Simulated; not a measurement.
Take HfO2 in the fluorite structure (space group Fm-3m, No. 225; a = 5.0976 Å) as the base.

The other end (x = 1) is ZrO₂ in the fluorite structure (space group Fm-3m, No. 225): 11.16 Å³/atom, gap 3.32 eV; this end may not be an ambient phase.

Calculations: PBE (PAW, no SOC).

Base values:

The band gap is 3.75 eV and the shortest interatomic distance is 2.207 Å.

Modification: a fraction x = 0.75 of the Hf sites is given to Zr, ordered in a cell of 12 atoms (starting symmetry P4/mmm) and fully relaxed.

Starting cell:

```
CELL_PARAMETERS angstrom
      0.00000    -2.55566    -2.55566
      0.00000    -2.55566     2.55566
    -10.22264     0.00000     0.00000
ATOMIC_POSITIONS crystal
  Zr 0.00000 0.00000 0.00000
  Zr 0.50000 0.50000 0.75000
  Hf 0.00000 0.00000 0.50000
  Zr 0.50000 0.50000 0.25000
  O  0.50000 0.00000 0.87500
  O  0.00000 0.50000 0.62500
  O  0.50000 0.00000 0.37500
  O  0.00000 0.50000 0.12500
  O  0.50000 0.00000 0.62500
  O  0.00000 0.50000 0.37500
  O  0.50000 0.00000 0.12500
  O  0.00000 0.50000 0.87500
```

**Question.** Predict the new gap character.

**Answer.** The gap character (in this cell's own zone, which can be folded) is indirect, M → Γ.

**Question.** Estimate the effect on the band gap.

**Answer.** The band gap shrinks by 0.44 eV, from 3.75 eV to 3.31 eV.

**Question.** Estimate the effect on the shortest interatomic distance.

**Answer.** The shortest interatomic distance is nearly the same (2.207 Å against 2.209 Å).

**Question.** How does this affect the deviation of the volume from the linear?

**Answer.** The deviation of the volume from the linear (Vegard-type) interpolation amounts to 0.0 %.

These are small ordered cells, not random alloys; other orderings at the same x differ. Spin-orbit coupling, missing from the scalar runs, can matter with Hf. Stability against distortions was not tested. This is not the structure that HfO2 has at room temperature and ambient pressure. This is not the structure that ZrO2 has at room temperature and ambient pressure. k-point labels follow each cell's own Brillouin zone.
